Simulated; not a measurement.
Start from CsPbBr3 in the cubic perovskite structure (space group Pm-3m, No. 221; a = 5.872 Å).

Modification: hydrostatic tension (pressure −2 GPa).

Levels (PAW): PBEsol (420 eV, no spin-orbit coupling); r2SCAN (500 eV, scalar-relativistic without spin-orbit coupling); HSE06 (420 eV, spin-orbit coupling left out).

One geometry, relaxed with PBEsol, under each level:

```csv
level,band gap,lowest conduction level above the VBM at special points,pressure
PBEsol,1.86 eV,R 1.86 eV; M 2.30 eV; X 2.69 eV; Γ 3.45 eV,-19.9 kbar
r2SCAN,2.35 eV,R 2.35 eV; M 2.78 eV; X 3.16 eV; Γ 4.06 eV,-15.6 kbar
HSE06,2.61 eV,R 2.61 eV; M 3.06 eV; X 3.46 eV; Γ 4.26 eV,–
```

Single points use the geometry relaxed with PBEsol. Their cutoffs differ, which shifts pressures a little. HSE06 gaps are upper bounds (no full band path). With Pb present, leaving out spin-orbit coupling can change the band edges. Load acts through the strain it causes; cell and atoms are relaxed under it. No phonon test of stability was made. Many cubic perovskites are stable only at high temperature; tilts and polar distortions were not tested. This is not the structure that CsPbBr3 has at room temperature and ambient pressure.
